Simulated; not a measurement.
Related cells compared by their density of states at the Fermi level.

Cell A: Zr (hcp, P6₃/mmc), 2 atoms in the cell, k-point mesh 24×24×12 on the run's own vectors.
```
CELL_PARAMETERS angstrom
      3.23061     0.00000     0.00000
     -1.61530     2.79779     0.00000
      0.00000     0.00000     5.17782
ATOMIC_POSITIONS crystal
  Zr 0.33333 0.66667 0.25000
  Zr 0.66667 0.33333 0.75000
```

Cell B: Zr (P6/mmm), 3 atoms in the cell; this is a structure built by hand that this text hasn't matched to a measured one, k-point mesh 20×18×18 on the run's own vectors.
```yaml
crystal:
  lattice:
    - [0.00000, 0.00000, 3.14530]
    - [5.04690, 0.00000, 0.00000]
    - [-2.52345, 4.37074, 0.00000]
  atoms:
    - { symbol: Zr, position: [0.00000, 0.00000, 0.00000] }
    - { symbol: Zr, position: [0.50000, 0.33333, 0.66667] }
    - { symbol: Zr, position: [0.50000, 0.66667, 0.33333] }
```

Cell C: Zr (bcc, Im-3m), 1 atom in the cell, k-point mesh 24×24×24 on the run's own vectors.
```xyz
1
Lattice="-1.7889 1.7889 1.7889 1.7889 -1.7889 1.7889 1.7889 1.7889 -1.7889" Properties=species:S:1:pos:R:3 pbc="T T T"
Zr     0.0000     0.0000     0.0000
```

All numbers come from an electronic-structure code, plane waves with PAW, the program's default PAW set, cutoff 500 eV. The structures are at rest with PBE; other levels are single points on them. Neutral cells; Fermi-Dirac smearing of at most 0.10 eV in the solids, energies taken to zero width. The lattices are those relaxed with PBE, so at other levels the solids can be strained. The runs are scalar-relativistic, without spin-orbit coupling. A dispersion term ran beside these levels; it doesn't touch the electrons. Both spins, broadened by a Gaussian of 0.2 eV on the run's mesh.

Q: What does r2SCAN give for the density of states at the Fermi level of each cell (states/eV per atom)?

A: 
```json
[
 {"system": "A", "r2SCAN": "0.90"},
 {"system": "B", "r2SCAN": "0.87"},
 {"system": "C", "r2SCAN": "1.8"}
]
```

With r2SCAN the value is lowest for B and highest for C.
